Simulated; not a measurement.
Data:

```yaml
crystal:
  lattice:
    - [3.17108, 0.00000, 0.00000]
    - [-1.58554, 2.74624, 0.00000]
    - [0.00000, 0.00000, 6.81110]
  atoms:
    - { symbol: S, position: [0.66667, 0.33333, 0.27149] }
    - { symbol: Mo, position: [0.33333, 0.66667, 0.50000] }
    - { symbol: S, position: [0.66667, 0.33333, 0.72851] }
```

No spin polarisation.

Computed with r2SCAN+rVV10 (PAW, no spin-orbit coupling), earlier PAW set. Γ-centred 12×12×5 mesh, Fermi–Dirac width 0.05 eV.

**Question.** Predict the band gap and gap character.

**Answer.** Band gap: 1.34 eV
Gap character (in this cell's own zone, which can be folded): indirect, A → K

No phonon test of stability was made. The cell was made from MoS2 in the 2H-MoS2 type structure (space group P6_3/mmc, No. 194; layered, stacked along the Cartesian z axis) by this change: the layers are restacked (one layer a cell, next layer not shifted, start P-6m2; a/√3 is a third of the long diagonal of a hexagonal layer's cell, and shifts in brackets are in units of the in-plane vectors) and relaxed.
